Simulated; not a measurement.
ZnSe under load (space group Imm2), the program with r2SCAN with spin-orbit coupling, rigid bands. Condition of this run: uniaxial stress along [110] of 1 GPa (compression positive) (the target of the relaxation). Band gap 1.74 eV, N_c = 1.16e18 cm⁻³ and N_v = 1.26e19 cm⁻³ at 300 K, conductivity masses along y (a = (-0.02, 2.82, 2.85) Å; b = (2.82, -0.02, 2.85) Å; c = (2.80, 2.80, 0.00) Å) of 0.133 mₑ (electrons) and 0.553 mₑ (holes). Take k_BT = 0.02585 eV.

Q: Find the intrinsic carrier density and the intrinsic Fermi level.

A: n_i = √(N_c N_v) exp(−E_g/2k_BT) = 3.82e18 × exp(−33.65) = 9.3e3 cm⁻³. The level lies (k_BT/2) ln(N_v/N_c) = 31 meV from mid-gap (positive towards the conduction band). Each 0.1 eV added to the gap lowers n_i by a factor of 6.9.

Q: What thermal injection velocity √(2k_BT/πm) limits a ballistic channel along the direction named?

A: 1.48e7 cm/s for electrons and 7.23e6 cm/s for holes, a ratio of √(m_h/m_e) = 2.04, for dilute carriers.

Rigid bands with the computed gap; masses take one relaxation time for all states.
